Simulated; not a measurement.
# Habitual settings against a tight run: KSrI3 (Cmcm, 10 atoms in the cell)

Self-consistent single point.

```yaml
crystal:
  lattice:
    - [2.32096, -7.58566, 0.00000]
    - [2.32096, 7.58566, 0.00000]
    - [0.00000, 0.00000, 11.78585]
  atoms:
    - { symbol: K, position: [0.24997, 0.75003, 0.75000] }
    - { symbol: K, position: [0.75003, 0.24997, 0.25000] }
    - { symbol: Sr, position: [0.00000, 0.00000, 0.50000] }
    - { symbol: Sr, position: [0.00000, 0.00000, 0.00000] }
    - { symbol: I, position: [0.63955, 0.36045, 0.56346] }
    - { symbol: I, position: [0.36045, 0.63955, 0.43654] }
    - { symbol: I, position: [0.36045, 0.63955, 0.06346] }
    - { symbol: I, position: [0.63955, 0.36045, 0.93654] }
    - { symbol: I, position: [0.91869, 0.08131, 0.75000] }
    - { symbol: I, position: [0.08131, 0.91869, 0.25000] }
```

Method: PBEsol, default PAW files made with PBE (plane waves).

Base settings: basis.ecutwfc = 420 eV; kpoints.mp_grid.grid = 3 3 2; hamiltonian.xc = pbesol; hamiltonian.pseudopotentials = {kind: paw} (the program's default PAW files); scf.occupations.method = gaussian; scf.occupations.width = 0.02 eV.

Tight run (finer mesh or higher cutoff; not a proven limit): basis.ecutwfc: 420 eV → 590 eV; kpoints.mp_grid.grid: 3 3 2 → 5 5 3; scf.convergence.dr2_threshold: default (1e-07 eV) → 1e-09 eV. It gave top of the valence band (on the code's own zero) 3.90 eV; gap on the k-point mesh 3.64 eV; pressure 0.38 GPa; largest force (vector length) 0.082 eV/Å.

Quick runs, as changes from the base:
- A: the base itself
- B: basis.ecutwfc: 420 eV → 295 eV; kpoints.mp_grid.grid: 3 3 2 → 4 4 4
- C: kpoints.mp_grid.grid: 3 3 2 → 4 4 4; scf.occupations.method: gaussian → methfessel_paxton; scf.occupations.width: 0.02 eV → 0.2 eV
- D: basis.ecutwfc: 420 eV → 250 eV; kpoints.mp_grid.grid: 3 3 2 → 1 1 1; kpoints.mp_grid.shift: default → 0.5 0.5 0.5; scf.convergence.dr2_threshold: default (1e-07 eV) → 0.001 eV
- E: basis.ecutwfc: 420 eV → 250 eV; kpoints.mp_grid.grid: 3 3 2 → 3 3 3; scf.occupations.method: gaussian → cold; scf.occupations.width: 0.02 eV → 0.2 eV

Gaps are read on each run's own mesh, which may miss the band edges.

The count of work is k-points × plane waves × bands × iterations; it is no time. 

Pressures in the table are the program's without its Pulay estimate, at a fixed set of plane waves; the tight run's value above holds the estimate.

The starting cell comes from a database of computed structures (which also holds hypothetical and non-ambient phases and stackings), without a prior relaxation at this level. Its lattice was rescaled by a random factor within 2.5 % of one. Spin-orbit coupling is off.

```
run  energy less tight (meV/atom)  pressure less tight (GPa)  largest miss in a force vector (eV/Å)  gap on the mesh less tight (eV)  count of work / tight
---  ----------------------------  -------------------------  -------------------------------------  -------------------------------  ---------------------
A                             3.2                       0.02                                  0.003                            0.054                   0.23
B                            62.2                      -2.60                                  0.003                           -0.034                   0.36
C                             1.0                      -0.01                                  0.000                           -0.034                   0.61
D                           980.8                     -16.81                                  0.595                            0.469                  0.011
E                           608.4                     -18.23                                  0.034                            0.066                   0.11
```

Among the runs at the tight run's level, the energy misses run from 1.0 to 980.8 meV/atom.

Left out of this page: 1 run of the series outside the window shown, repeating another row's setting, or not comparable.

Keys are those of the program.
